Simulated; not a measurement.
The starting structures come from a database of crystals and need not be the phases stable at ambient conditions.

By PBEsol, the system below comes out a metal.

Consider the following.

```
TaO2
1.0
    2.87610     0.00000     0.00000
    0.00000     5.00715     0.00000
    0.00000     0.00000     5.00715
Ta O
2 4
Cartesian
  1.43805   0.00000   0.00000
  0.00000   2.50358   2.50358
  1.43805   1.42844   3.57871
  1.43805   3.57871   1.42844
  0.00000   1.07514   1.07514
  0.00000   3.93201   3.93201
```

Space group of this cell: P4_2/mnm, rutile. The cell is taken as given; by PBEsol its mean pressure is -8.3 GPa.

The current flows along the normal of the first two printed cell vectors, the (100) plane of the conventional cell. No spin-orbit coupling; the value is a mean over 0.1 eV about the Fermi level.

Task: Give the ballistic conductance per area that PBEsol yields.

Result: 0.41 × 10¹⁵ S/m² for both spins.
